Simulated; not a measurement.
The starting structures come from a database of crystals and need not be the phases stable at ambient conditions.

 Where the default PAW files enter, the runs use the earlier of the program's two default sets.

```xyz
10
Lattice="5.2849 0.0000 0.0000 2.6424 4.5768 0.0000 2.6424 1.5256 4.8460" Properties=species:S:1:pos:R:3 pbc="T T T"
Li     5.2849     3.0512     0.4195
Li     5.2849     3.0512     4.4264
Nb     7.9273     4.5768     2.0992
Nb     2.6424     1.5256     2.7467
O      7.2351     3.1213     3.5492
O      3.3346     2.9811     1.2967
O      4.3704     1.3272     3.5492
O      6.1993     4.7752     1.2967
O      4.2490     4.7052     3.5492
O      6.3207     1.3972     1.2967
```

Space group of this cell: R-3. The cell is taken as given; by r2SCAN its mean pressure is -8.9 GPa.

All values below come from r2SCAN (plane waves, PAW).

The current runs along the normal of the first two printed vectors; no spin-orbit coupling. Scaled by the factor s: all lengths (ions clamped). The meshes follow the cell: 8×8×8 and 12×12 across at s = 0.98, 8×8×8 and 12×12 across at s = 1.00, 8×8×8 and 6×6 across at s = 1.02.

```
s     mean pressure (GPa)  band gap (eV)
----  -------------------  -------------
0.98                  2.5              ?
1.00                 -8.9           4.23
1.02                -17.3           3.94
```

**Question.** Take the slope of the band gap against ln s from the two given rows, extrapolate to s = 0.98, and say what the run there gives.

**Answer.** Slope = (3.94 − 4.23) / ln 1.02 = -14.6 eV. The line gives 4.23 + (-14.6) × ln 0.98 = 4.53 eV. The run gives 4.51 eV, which is on the line within the rounding of the printed gaps.
